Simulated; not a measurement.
Convergence test for SiSe2 (Ibam, 6 atoms in the cell)

```
CELL_PARAMETERS angstrom
     -3.41530     4.83272     3.00297
      3.41530    -4.83272     3.00297
      3.41530     4.83272    -3.00297
ATOMIC_POSITIONS crystal
  Si 0.75000 0.75000 0.00000
  Si 0.25000 0.25000 0.00000
  Se 0.37364 0.68927 0.06291
  Se 0.62636 0.31073 0.93709
  Se 0.12636 0.18927 0.31563
  Se 0.87364 0.81073 0.68437
```

Computed with PBE0, PAW files made with PBE (plane waves).

The starting cell comes from a database of computed structures (which also holds hypothetical and non-ambient phases and stackings), without a prior relaxation at this level. Its lattice was rescaled by a random factor within 2.5 % of one. The program's pressure includes its estimate of the finite-basis (Pulay) stress. The gap on the 3 3 3 mesh is larger than on 2 2 2 and 4 4 4, so it is not converged in the mesh.

Held fixed: basis.ecutwfc = 420 eV; hamiltonian.xc = pbe0; hamiltonian.pseudopotentials = {kind: paw} (the program's default PAW files); scf.occupations.method = fermi_dirac; scf.occupations.width = 0.05 eV.

ΔF is the free energy per atom less that of the last row (4 4 4).

The series runs over kpoints.mp_grid.grid = 1 1 1; 2 2 2; 3 3 3; 4 4 4.

**Question.** From which setting on does the largest force stay within 0.01 eV/Å of the last one?

**Answer.** From kpoints.mp_grid.grid = 3 3 3 on; the one before it is off by 0.053 eV/Å. Only the last setting checks this, so the series should go further.

```json
[
 {"kpoints.mp_grid.grid": "1 1 1", "ΔF (meV/atom)": "-71.7", "pressure (GPa)": "-3.29", "largest force (eV/Å)": "0.644", "gap on the mesh (eV)": "4.995", "k-points": "1", "iterations": "18"},
 {"kpoints.mp_grid.grid": "2 2 2", "ΔF (meV/atom)": "6.7", "pressure (GPa)": "-2.70", "largest force (eV/Å)": "0.859", "gap on the mesh (eV)": "3.511", "k-points": "5", "iterations": "20"},
 {"kpoints.mp_grid.grid": "3 3 3", "ΔF (meV/atom)": "-0.44", "pressure (GPa)": "-2.81", "largest force (eV/Å)": "0.915", "gap on the mesh (eV)": "3.847", "k-points": "8", "iterations": "20"},
 {"kpoints.mp_grid.grid": "4 4 4", "ΔF (meV/atom)": "0.00", "pressure (GPa)": "-2.79", "largest force (eV/Å)": "0.912", "gap on the mesh (eV)": "3.503", "k-points": "18", "iterations": "20"}
]
```

The gap is read on the k-point mesh of the run and can differ from the gap over the whole zone at this level.

Keys are those of the program.
